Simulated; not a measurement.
We look at the formation energy of InMo2C (P6₃/mmc) from the elements. Reaction: C (graphite) + In (I4/mmm) + 2 Mo (bcc) → InMo2C (P6₃/mmc). Negative: the products are lower in energy. The value is per atom of the solid.

InMo2C (P6₃/mmc), 8 atoms in the cell; this is a structure built by hand that this text hasn't matched to a measured one; spin state with PBE: run without spin, k-point mesh 18×18×4 on the run's own vectors.
```
InMo2C
1.0
    3.09237     0.00000     0.00000
   -1.54618     2.67807     0.00000
    0.00000     0.00000    13.90041
In Mo C
2 4 2
Direct
  0.33333   0.66667   0.75000
  0.66667   0.33333   0.25000
  0.33333   0.66667   0.08111
  0.66667   0.33333   0.58111
  0.66667   0.33333   0.91889
  0.33333   0.66667   0.41889
  0.00000   0.00000   0.00000
  0.00000   0.00000   0.50000
```

C (graphite, P6₃/mmc), 4 atoms in the cell, k-point mesh 18×18×6 on the run's own vectors. Conventional cell: a = b = 2.4650 Å, c = 6.7419 Å, α = β = 90.00°, γ = 120.00°.

In (I4/mmm), 1 atom in the cell, k-point mesh 24×24×24 on the run's own vectors. Conventional cell: a = b = 3.374 Å, c = 4.582 Å, α = β = γ = 90.00°. This cell is squashed along c compared with fcc, whereas real indium is stretched along c.

Mo (bcc, Im-3m), 1 atom in the cell; spin state with PBE: run without spin, k-point mesh 26×26×26 on the run's own vectors. Conventional cell: a = b = c = 3.1308 Å, α = β = γ = 90.00°.

All numbers come from an electronic-structure code, plane waves with PAW, the program's default PAW set, cutoff 420 eV, 500 eV for r2SCAN. The structures are at rest with PBE+D3(BJ); other levels are single points on them. Neutral cells; Fermi-Dirac smearing of at most 0.10 eV in the solids, energies taken to zero width. The lattices are those relaxed with PBE+D3(BJ), so at other levels the solids can be strained, which adds to the spread. A dispersion term (D3(BJ), or D4 for r2SCAN) was computed beside these levels and is taken off wherever the name lacks it. Static lattices, no vibrational contributions. The structures are the rest points that the relaxations reached, not proven lowest. Spin-orbit coupling is left out.

Question: Predict the value from r2SCAN.

Answer: -0.02 eV/atom, for C (graphite) + In (I4/mmm) + 2 Mo (bcc) → InMo2C (P6₃/mmc).

Question: List the value at the remaining levels and say how far they part.

Answer: 
```csv
Functional,value (eV/atom),less r2SCAN
PBE,0.00,0.02
PBE+D3(BJ),-0.02,0.00
```

The levels span only 0.02 eV/atom.
